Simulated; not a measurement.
System: TeO₂ (P2₁2₁2₁, No. 19). Method: PBE-D3(BJ) (PAW).

Numerical settings: plane-wave cutoff 520 eV, scalar-relativistic PAW data made under PBE.

Computed at the level's own relaxed cell.

Task: Predict the volume per atom.

Result: 
* **volume per atom**: 15.35 Å³/atom

Note: the bulk modulus comes from volumes at which shape and atoms were relaxed.

Spin–orbit coupling is not included.

Computed values are for the static lattice.

Computing time: very roughly 50 core-minutes.
